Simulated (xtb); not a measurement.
xtb 6.7.1, GFN1-xTB: Mg(acac)(amdMe)(tmeda), 54 atoms. The geometry is a generated start, not checked to be a minimum at this level.

```
Item                                                                                                            Value
------------------------  -------------------------------------------------------------------------------------------
method                                                                                                       GFN1-xTB
--acc                                                                                                     1 (default)
--etemp (K)                                                                                             300 (default)
detailed input (--input)  none: ANC optimiser, Lindh (1995) Hessian, microcycle=20, maxdispl=1.0, hlow=0.01 (default)
basis functions                                                                                                   152
valence electrons                                                                                                 126
```

The structure is relaxed from this start with --opt LEVEL for the levels crude, sloppy, loose, lax, normal, tight, vtight, extreme, once each. Up to the end of the extreme run atoms move by at most 1.1 Å along an axis.

What is the loosest level that ends within 5 meV of the extreme run, and how many cycles does it take?

normal: 44 cycles against 99, ending 1.2 meV above.

| level | cycles | energy above the extreme run (meV) | gradient norm (eV/Å) |
|---|---|---|---|
| crude | 6 | 51 | 0.27 |
| sloppy | 8 | 44 | 0.18 |
| loose | 19 | 11 | 0.19 |
| lax | 22 | 9.1 | 0.045 |
| normal | 44 | 1.2 | 0.027 |
| tight | 64 | 0.17 | 0.011 |
| vtight | 78 | 0.038 | 0.0065 |
| extreme | 99 | — | 0.00091 |
